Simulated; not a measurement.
```xyz
32
Lattice="4.0642 0.0000 0.0000 0.0000 5.7418 0.0000 0.0000 0.0000 32.4210" Properties=species:S:1:pos:R:3 pbc="T T T"
Ge     0.0000    -0.0093     0.0000
Ge     2.0321     1.4078     0.0000
Al     2.0321     2.8272     2.0409
As     0.0000     4.2801     2.0461
Al     0.0000     0.0174     4.0626
As     2.0321     1.4445     4.0987
Al     2.0321     2.8789     6.1119
As     0.0000     4.3107     6.0857
Al     0.0000     0.0076     8.1145
As     2.0321     1.4391     8.1297
Al     2.0321     2.8782    10.1481
As     0.0000     4.3107    10.1393
Al     0.0000     0.0069    12.1639
As     2.0321     1.4389    12.1685
Al     2.0321     2.8779    14.1892
As     0.0000     4.3103    14.1872
Al     0.0000     0.0068    16.2105
As     2.0321     1.4389    16.2105
Al     2.0321     2.8779    18.2317
As     0.0000     4.3103    18.2338
Al     0.0000     0.0069    20.2571
As     2.0321     1.4389    20.2524
Al     2.0321     2.8782    22.2729
As     0.0000     4.3107    22.2817
Al     0.0000     0.0076    24.3065
As     2.0321     1.4391    24.2913
Al     2.0321     2.8789    26.3091
As     0.0000     4.3107    26.3353
Al     0.0000     0.0174    28.3584
As     2.0321     1.4445    28.3223
Al     2.0321     2.8272    30.3801
As     0.0000     4.2801    30.3749
```

The numbers are results of PBE (plane waves to 420 eV, PAW), not measurements. Spin–orbit coupling is left out; PBE gaps are too small against experiment. Its k-point mesh 8×6×1, Fermi–Dirac width 0.01 eV.

Q: This cell holds two materials in layers. Name them, and give its gap.

A: A (110) superlattice of 1 layers of Ge and 15 of AlAs (both in the zinc blende type), in-plane lattice that of GaAs; the cell holds Ge2Al15As15; the substrate's cell, relaxed on its own mesh, departs from cubic by 0.1 %.
- strain of bulk Ge held on this lattice, in plane and along the normal = -0.24 and -0.34 %, then +0.22 %
- strain of bulk AlAs held on this lattice, in plane and along the normal = +0.33 and +0.23 %, then -0.15 %
- PBE gap of the superlattice over the mesh and listed points off it = 1.15 eV
